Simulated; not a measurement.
Run on Cs₂PdCl₄ (P4/mmm, 7 atoms in the cell): zone-centre phonon calculation.

Level of theory: LDA (PW92), default PAW files made with PBE (plane waves).

```
Cs2PdCl4
1.0
    7.53176     0.00000     0.00000
    0.00000     7.53176     0.00000
    0.00000     0.00000     4.68752
Cs Pd Cl
2 1 4
Direct
  0.00000   0.50000   0.50000
  0.50000   0.00000   0.50000
  0.00000   0.00000   0.00000
  0.21866   0.21866   0.00000
  0.78134   0.78134   0.00000
  0.78134   0.21866   0.00000
  0.21866   0.78134   0.00000
```

Reference input (self-consistent single point, DFT, LDA (PW92), plane waves, default PAW files made with PBE): basis.ecutwfc = 420 eV; kpoints.mp_grid.grid = 4 4 5; hamiltonian.xc = lda; hamiltonian.pseudopotentials = {kind: paw} (the program's default PAW files); scf.occupations.method = fixed. This run's input differs from it in these lines:

```diff
@@ -26,6 +26,8 @@
     method: fixed
-output:
-  forces: true
-  eigenvalues: true
-  stress: true
+  convergence:
+    dr2_threshold: 1.0e-03 eV
+phonons:
+  method: dfpt
+  dielectric: true
+  rigid_motions: translations
```

Output (repeated stretches shortened):

```
SCF iter   1: F=—  HF=-22040.293398 eV  |F-HF|=—  |Δ(HF+E_count)|=         —  Δρ=5.50e-3  dr2=7.45e-2  ethr=1.77e-3  ⟨swp⟩=5.0  Hψ=5971  notcnv=0  defer=174
all-band conjugate gradients solve this SCF's bands
preconditioner: auto → Resta (q_TF=auto, 2.152 Å⁻¹)
SCF iter   2: F=—  HF=-22040.274417 eV  |F-HF|=—  |Δ(HF+E_count)|=   1.90e-2  Δρ=2.61e-3  dr2=1.46e-2  ethr=1.16e-4  ⟨swp⟩=2.2  Hψ=3123  notcnv=0  defer=209
   [... lines left out ...]
SCF iter   5: F=-22040.270848 eV  HF=-22040.270848 eV  |F-HF|=2.72e-7  |Δ(HF+E_count)|=   2.26e-5  Δρ=2.76e-5  dr2=3.48e-6  ethr=5.78e-8  ⟨swp⟩=2.4  Hψ=2569  notcnv=0  defer=210
SCF iter   6: F=-22040.270844 eV  HF=-22040.270850 eV  |F-HF|=6.41e-6  |Δ(HF+E_count)|=   2.52e-6  Δρ=4.45e-5  dr2=7.33e-6  ethr=5.43e-9  ⟨swp⟩=19.1  Hψ=16703  notcnv=0
solved again in the potential of the output density, both published band edges hold within their bars, but not every published eigenvalue does …
SCF 1 converged in 6 iterations: F = -22040.270844 eV  dr2 = 7.33e-6
the response reads at least the filled bands of the reference SCF and the lowest empty band at each k-point, and that SCF's band table does not vouch for those …
DFPT response loops at Γ: preconditioner auto → none (the input reference at scf.mixing.eps_inf says where Resta's filter doesn't serve); β = 0.50 …
── the response to a field inside a basis, on 4×4×6 k-points: an SCF that follows is theirs, and a resumed run solves both again ──
Crystal: 7 atoms, lattice volume = 265.911 Å³
Bands: 33, of which v1, the nominal top of the filled ones, is band 32 counted from 1 (31 counted from 0)
k-points: 9 of 96
Initial density: handed on by an earlier stage of this run
   [... lines left out ...]
Free energy (F): -22040.270844 eV
Fermi energy:    1.838027 eV
   [... lines left out ...]
         42.60      1             0.0000
         48.99      1             0.0004
         48.99      1             0.0000
   [... 14 lines left out ...]
  optical modes at Γ + LO–TO along q̂ = [0.0000, 0.0000, 1.0000]:
      ω (cm⁻¹)  modes    IR ((D/Å)²/amu)
         42.60      1             0.0000
         48.99      2             0.0009
         54.22      2             2.1651
   [... 10 lines left out ...]
```

The run took 11 iterations over two SCFs, the first of which converged in 6.  The full log also holds: “iter 4 did not close the SCF: its close was put off for the readings that it lacked (scf_convergence_deferred on its scf_iter line)”. The full log also holds: “iter 5 did not close the SCF: its close was put off for the readings that it lacked (scf_convergence_deferred on its scf_iter line)”.

Summary of the result:
```
Item                                                                                                                                                                        Result
----------------------------------------------------------------------------------------  ----------------------------------------------------------------------------------------
Free energy E − TS (on the zero of these files)                                                                                                                     -22040.2708 eV
Top of the valence band (on the code's own zero)                                                                                                                           1.84 eV
Gap on the k-point mesh                                                                                                                                                    1.61 eV
Zone-centre frequencies (cm⁻¹; negative means imaginary)                                  0, 0, 0, 43, 49, 49, 54, 54, 60, 81, 81, 86, 107, 158, 163, 163, 167, 245, 273, 294, 294
ε∞ at this k-point mesh, which may be far from converged in small-gap cells (xx, yy, zz)                                                                          2.79, 2.79, 2.41
Born charges at this mesh (mean of the diagonal, e)                                                              Cs 1.29, Cs 1.29, Pd 0.60, Cl -0.79, Cl -0.79, Cl -0.79, Cl -0.79
```

The starting cell comes from a database of computed structures (which also holds hypothetical and non-ambient phases and stackings), without a prior relaxation at this level. A force of about 0.54 eV/Å towards Pd is left on each Cl atom, so the frequencies are those of a strained geometry, not of the LDA minimum. Its lattice was rescaled by up to half a per cent. The frequencies listed for the zone centre hold no LO-TO term.

Cost on one core of a shared machine: roughly 8 min.

Keys are those of the program.
